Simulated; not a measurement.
## BAs under a change: biaxial strain +0.83 %, plane normal [111], relaxed out of plane

Base system: BAs in the zinc blende structure (space group F-43m, No. 216; a = 4.7839 Å). Axes: x, y, z lie along the cube axes.

Now apply this change: tensile biaxial strain of 0.83 % in the plane normal to [111], as in epitaxy on a mismatched substrate; the out-of-plane cell vector and the atoms relax.

Computed with r2SCAN (PAW; 500 eV plane waves; no SOC). Γ-centred 12×12×12 mesh, Fermi–Dirac width 0.05 eV.

- Volume per atom: 13.89 Å³ (base 13.69 Å³)
- Space group: R3m (No. 160) (base F-43m (No. 216))
- Shortest interatomic distance: 2.072 Å (base 2.071 Å)
- Energy relative to the base (free energy F): +2.2 meV/atom
- Band gap: 1.34 eV (base 1.38 eV)
- Gap character: indirect, Γ → F–Γ (24 % along)
- Smallest direct gap: 3.32 eV (base 3.44 eV)
- Hole mass: 0.10 mₑ out of plane, 0.50 mₑ in plane (at Γ)
- Valence-band top at Γ (three highest levels, from the VBM): 0.00, -0.07, -0.07 eV (base 0.00, 0.00, 0.00 eV)
- Valley order (the lowest conduction-band minima on the path, energy above the VBM, named in the base's zone): a point along ⟨100⟩, about 1.0 Å⁻¹ from Γ 1.34 eV, the six such valleys staying equivalent under this strain; L along [111] 2.67 eV (base a point along ⟨100⟩, about 1.0 Å⁻¹ from Γ 1.38 eV)
- Out-of-plane strain: -0.17 %
- Ratio −ε⊥/ε∥: 0.20
- Mean in-plane stress (compression positive): -3.0 GPa

Final structure (turned so that z lies along the plane normal):

```
CELL_PARAMETERS angstrom
      3.41078     0.00000     0.00000
      1.70539     2.95382     0.00000
      1.70539    -0.98461     2.75736
ATOMIC_POSITIONS crystal
  B  0.00052 0.99974 0.99922
  As 0.49948 0.25026 0.75078
```

Effective masses come from finite differences of ±0.01 Å⁻¹. No phonon test of stability was made. Labels are those of the standard path for the cell's own space group.
